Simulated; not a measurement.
Consider the energy of one form of CsPbBr3 over another. The value is E(A) − E(B), in meV per atom.

A: CsPbBr3 (P1), 40 atoms in the cell; this is a structure built by hand that this text hasn't matched to a measured one, k-point mesh 3×3×3 on the run's own vectors.
```yaml
crystal:
  lattice:
    - [12.03053, 0.00088, -0.00196]
    - [0.00071, 11.81604, 0.01627]
    - [-0.00183, 0.01630, 11.88871]
  atoms:
    - { symbol: Pb, position: [0.00449, 0.99889, 0.99655] }
    - { symbol: Br, position: [0.25067, 0.04676, 0.01221] }
    - { symbol: Br, position: [0.96524, 0.25161, 0.04573] }
    - { symbol: Br, position: [0.99258, 0.94999, 0.24798] }
    - { symbol: Pb, position: [0.00085, 0.00224, 0.50193] }
    - { symbol: Br, position: [0.25028, 0.03868, 0.48280] }
    - { symbol: Br, position: [0.97725, 0.25199, 0.43910] }
    - { symbol: Br, position: [0.99368, 0.06163, 0.74807] }
    - { symbol: Pb, position: [0.00028, 0.50160, 0.00113] }
    - { symbol: Br, position: [0.25076, 0.46018, 0.98980] }
    - { symbol: Br, position: [0.02312, 0.75153, 0.93983] }
    - { symbol: Br, position: [0.01682, 0.55951, 0.24763] }
    - { symbol: Pb, position: [0.99685, 0.49919, 0.49605] }
    - { symbol: Br, position: [0.25047, 0.46925, 0.50190] }
    - { symbol: Br, position: [0.03649, 0.75199, 0.54404] }
    - { symbol: Br, position: [0.00045, 0.45103, 0.74779] }
    - { symbol: Pb, position: [0.49675, 0.99891, 0.99669] }
    - { symbol: Br, position: [0.75068, 0.97185, 0.99317] }
    - { symbol: Br, position: [0.53651, 0.25159, 0.04451] }
    - { symbol: Br, position: [0.50877, 0.94970, 0.24758] }
    - { symbol: Pb, position: [0.49990, 0.00239, 0.50153] }
    - { symbol: Br, position: [0.75033, 0.96219, 0.49830] }
    - { symbol: Br, position: [0.52244, 0.25217, 0.43802] }
    - { symbol: Br, position: [0.50801, 0.06125, 0.74758] }
    - { symbol: Pb, position: [0.50075, 0.50159, 0.00128] }
    - { symbol: Br, position: [0.75073, 0.53791, 0.98994] }
    - { symbol: Br, position: [0.47841, 0.75156, 0.93914] }
    - { symbol: Br, position: [0.48496, 0.56057, 0.24736] }
    - { symbol: Pb, position: [0.50391, 0.49911, 0.49563] }
    - { symbol: Br, position: [0.75047, 0.54865, 0.50183] }
    - { symbol: Br, position: [0.46409, 0.75220, 0.54385] }
    - { symbol: Br, position: [0.50125, 0.45168, 0.74748] }
    - { symbol: Cs, position: [0.24816, 0.26483, 0.24967] }
    - { symbol: Cs, position: [0.25097, 0.24480, 0.74560] }
    - { symbol: Cs, position: [0.25046, 0.76606, 0.29238] }
    - { symbol: Cs, position: [0.25064, 0.67903, 0.75000] }
    - { symbol: Cs, position: [0.75045, 0.17623, 0.24989] }
    - { symbol: Cs, position: [0.75070, 0.25695, 0.79651] }
    - { symbol: Cs, position: [0.75082, 0.74238, 0.24481] }
    - { symbol: Cs, position: [0.74869, 0.75492, 0.74934] }
```

B: CsPbBr3 (cubic perovskite, Pm-3m), 5 atoms in the cell, k-point mesh 6×6×6 on the run's own vectors.
```
CsPbBr3
1.0
    6.00160     0.00000     0.00000
    0.00000     6.00160     0.00000
    0.00000     0.00000     6.00160
Cs Pb Br
1 1 3
Direct
  0.00000   0.00000   0.00000
  0.50000   0.50000   0.50000
  0.50000   0.50000   0.00000
  0.00000   0.50000   0.50000
  0.50000   0.00000   0.50000
```

Plane-wave PAW calculations with the program, its default PAW set, cutoff 420 eV, 500 eV for r2SCAN. The structures are at rest with PBE; other levels are single points on them. HSE06 runs on coarser k-point meshes, mended by the PBE difference between the two meshes. Neutral cells; Fermi-Dirac smearing of at most 0.05 eV in the solids, energies taken to zero width. The lattices are those relaxed with PBE, so at other levels the solids can be strained, which adds to the spread. Larger cells are relaxed from a start prepared with the learned potential CHGNet, on a coarser mesh till forces fall under 0.03 eV/Å, which some starts already meet. A dispersion term (D3(BJ), or D4 for r2SCAN) was computed beside these levels and is taken off wherever the name lacks it. No zero-point or thermal terms. The structures are the rest points that the relaxations reached, not proven lowest. Spin-orbit coupling is left out.

Predict the value from r2SCAN.

-13 meV/atom for A less B, so CsPbBr3 (P1) (A) lies lower.

What do the other levels give, and how wide is the spread?


```
Functional  value (meV/atom)  less r2SCAN
----------  ----------------  -----------
HSE06                    -12            1
```

The levels shown span only 1 meV/atom, too little to tell them apart.
